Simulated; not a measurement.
Consider SiO2 (space group P4_12_12, No. 92; a = 5.085 Å, c = 7.100 Å).

Perturbation: Te takes the place of O on all its sites, then cell and atoms are relaxed.

Calculations: Kohn–Sham DFT with the PBE functional, run with PAW and 420 eV plane waves, without spin-orbit coupling.

Base, band edges from the VBM (valence, conduction): A -0.64, 9.01; M -0.55, 8.50; R -0.16, 7.71; X -0.45, 7.48; Z -0.39, 6.70; Γ 0.00, 5.51 eV.

**Question.** Give the band edges at the high-symmetry points of the new zone, measured from its valence-band maximum.

**Answer.** 
```
point  valence edge (eV)  conduction edge (eV)
-----  -----------------  --------------------
Γ                   0.00                  1.43
X                  -0.43                  1.24
M                  -0.67                  0.72
Z                  -0.44                  1.72
R                  -0.48                  1.51
A                  -0.50                  1.19
```

The gap is 0.72 eV, indirect, Γ → M.

Spin-orbit coupling, missing from the scalar runs, can matter with Te. No phonon test of stability was made. As relaxed here, SiTe2 is a hypothetical phase, not in the database extracts checked.
